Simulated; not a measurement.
Interstitial N in metastable zinc-blende GaN, relaxed from 2 sites or starts (void with 4N nearest; split with N); at charges +1 and −1 the lowest end is shown, at charge 0 the higher end reached from the void.

Level of theory: PBE, PAW (plane waves to 420 eV). Details: 64-site cell; 2×2×2 shifted k-points; host gap 1.54 eV; charged states image-corrected; energies good to tenths of an eV; flagged in the runs: for some of the defects a strain field that reaches the edge of the cell.

| charge | neighbours (Å) | corrected energy + q E_VBM, against the first (eV) |
|---|---|---|
| +1 | N 1.27, Ga 1.96, Ga 1.96, Ga 2.71, Ga 2.71 | 0.00 |
| 0 (from the void; the split start ends far lower, at 1.48 eV) | N 2.16, N 2.16, N 2.16, N 2.16, Ga 2.27, Ga 2.28, Ga 2.28, Ga 2.28 (the shell may go on) | 5.39 |
| −1 | N 1.52, Ga 1.82, Ga 2.01, Ga 2.01, N 2.61, N 2.81, N 2.81 | 3.48 |

Charges from +3 to −2 were run. Charge +1 is the stable bound state across the gap.
